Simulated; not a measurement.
**A computed series for In3Ru: pressure series**

Start from In$_{3}$Ru (space group P4_2/mnm, No. 136; a cell from a computed database, its experimental status unchecked).

```cif
data_In12Ru4
_chemical_formula_sum 'In12 Ru4'
_space_group_name_H-M_alt 'P42/mnm'
_space_group_IT_number 136
_space_group_name_Hall '-P 4n 2n'
_cell_length_a 6.98334
_cell_length_b 6.98334
_cell_length_c 7.23359
_cell_angle_alpha 90.000
_cell_angle_beta 90.000
_cell_angle_gamma 90.000
loop_
_atom_site_label
_atom_site_type_symbol
_atom_site_symmetry_multiplicity
_atom_site_Wyckoff_symbol
_atom_site_fract_x
_atom_site_fract_y
_atom_site_fract_z
_atom_site_occupancy
In1 In 8 j 0.15627 0.15627 0.26265 1
In2 In 4 c 0.00000 0.50000 0.00000 1
Ru1 Ru 4 f 0.34612 0.34612 0.00000 1
```

Cell and atoms are relaxed at each pressure.

The values are results of PBEsol, PAW, 420 eV (no spin-orbit coupling), not measurements.

Notes on the quantities. band gap: uncertain: the edges found look like a band crossing or inverted bands; the base alone.

```json
[
 {"change": "base", "band gap": "0.23 eV", "volume per atom": "22.05 Å³"},
 {"change": "pressure −2 GPa", "band gap": "0.26 eV", "volume per atom": "22.54 Å³"},
 {"change": "pressure −1 GPa", "band gap": "0.24 eV", "volume per atom": "22.29 Å³"},
 {"change": "pressure 7.5 GPa", "band gap": "zero", "volume per atom": "20.62 Å³"},
 {"change": "pressure 10 GPa", "band gap": "zero", "volume per atom": "20.24 Å³"}
]
```

Load acts through the strain it causes; cell and atoms are relaxed under it. No phonon test of stability was made. No other phases were tried under pressure. All final runs are without spin polarisation. Gaps under 0.05 eV, about the width of the smearing, are given as zero.
